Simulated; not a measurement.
Worked example: self-consistent single point of zinc-blende BAs (R3m because one atom is displaced, 2 atoms in the cell) in the unnamed code.

Method: PBE (plane waves, PAW; the unnamed code).

The change in words: lattice scaled by 0.98; kpoints.mp_grid.grid: 9 9 9 → 8 8 8. Reference geometry:
```xyz
2
Lattice="0.0000 2.3828 2.3828 2.3828 0.0000 2.3828 2.3828 2.3828 0.0000" Properties=species:S:1:pos:R:3 pbc="T T T"
B      0.0289     0.0289     0.0289
As     1.1914     1.1914     1.1914
```

Reference input (self-consistent single point, DFT, PBE, plane waves, default PAW files): basis.ecutwfc = 420 eV; kpoints.mp_grid.grid = 9 9 9; hamiltonian.xc = pbe; hamiltonian.pseudopotentials = {kind: paw} (the program's default PAW files); scf.occupations.method = fermi_dirac; scf.occupations.width = 0.02 eV. This run's input differs from it in these lines:

Unnamed-code input:
```diff
@@ -3,5 +3,5 @@
   lattice:
-    - [0.000000, 2.382830, 2.382830]
-    - [2.382830, 0.000000, 2.382830]
-    - [2.382830, 2.382830, 0.000000]
+    - [0.000000, 2.335173, 2.335173]
+    - [2.335173, 0.000000, 2.335173]
+    - [2.335173, 2.335173, 0.000000]
   atoms:
@@ -12,3 +12,3 @@
 kpoints:
-  mp_grid: { grid: [9, 9, 9] }
+  mp_grid: { grid: [8, 8, 8] }
 hamiltonian:
```

The program printed (abridged):

```
SCF iter   1: F=—  HF=-5011.984521 eV  |F-HF|=—  |Δ(HF+E_count)|=         —  Δρ=1.06e-3  dr2=2.16e-4  ethr=1.77e-3  ⟨swp⟩=6.0  Hψ=4753  notcnv=0
all-band conjugate gradients solve this SCF's bands
preconditioner: auto → none
SCF iter   2: F=—  HF=-5011.984779 eV  |F-HF|=—  |Δ(HF+E_count)|=   2.58e-4  Δρ=6.18e-4  dr2=6.31e-5  ethr=1.20e-6  ⟨swp⟩=2.0  Hψ=2091  notcnv=0
SCF iter   3: F=—  HF=-5011.984798 eV  |F-HF|=—  |Δ(HF+E_count)|=   1.89e-5  Δρ=3.28e-4  dr2=1.37e-5  ethr=3.50e-7  ⟨swp⟩=2.0  Hψ=1421  notcnv=0
SCF iter   4: F=—  HF=-5011.984827 eV  |F-HF|=—  |Δ(HF+E_count)|=   2.84e-5  Δρ=7.22e-5  dr2=1.09e-6  ethr=7.64e-8  ⟨swp⟩=2.0  Hψ=1409  notcnv=0
SCF iter   5: F=—  HF=-5011.984827 eV  |F-HF|=—  |Δ(HF+E_count)|=   4.41e-7  Δρ=3.60e-5  dr2=3.27e-7  ethr=6.04e-9  ⟨swp⟩=2.0  Hψ=1430  notcnv=0
SCF iter   6: F=-5011.984827 eV  HF=-5011.984827 eV  |F-HF|=2.96e-8  |Δ(HF+E_count)|=   1.85e-7  Δρ=1.11e-5  dr2=1.85e-8  ethr=5.56e-10  ⟨swp⟩=5.0  Hψ=3913  notcnv=0
SCF 1 converged in 6 iterations: F = -5011.984827 eV  dr2 = 1.85e-8
Free energy (F): -5011.984827 eV
Internal energy: -5011.984827 eV  (E = F + TS)
E sigma→0 (E₀):  -5011.984827 eV
Fermi energy:    12.894846 eV
--- Forces (eV/Å), atoms counted from 1 ---
  atom   1  B     -0.58357680    -0.58357680    -0.58357680
  atom   2  As     0.58356808     0.58356808     0.58356808
--- Stress (GPa, compression-positive) ---
       14.047645       1.998720       1.998720
        1.998720      14.047645       1.998720
        1.998720       1.998720      14.047645
  P = ⅓ Tr σ = 14.0476 GPa (140.476 kbar)
  The stress holds the Pulay correction. Without it, at fixed plane waves, as pw.x and ABINIT print it: P = 13.9352 GPa
```

The run converged in 6 iterations. Against the reference run the free energy goes up by 44.3 meV/atom, the pressure goes from 3.98 to 14.05 GPa, the largest force goes from 0.912 to 1.011 eV/Å and the gap on the mesh goes from 0.999 to 0.908 eV. The two meshes sample different k-points near the conduction-band minimum, so this change in the gap isn't the effect of compression alone.

The starting cell has typed, rounded lattice constants, without a prior relaxation at this level. Its lattice was rescaled by up to half a per cent. One atom was moved a little off its site on purpose. For this run, on top of that: lattice scaled by 0.98. With a pressure of about 14 GPa the cell is away from its equilibrium volume at this level. Forces in this geometry exceed 1 eV/Å. The unnamed code's pressure includes its estimate of the finite-basis (Pulay) stress.
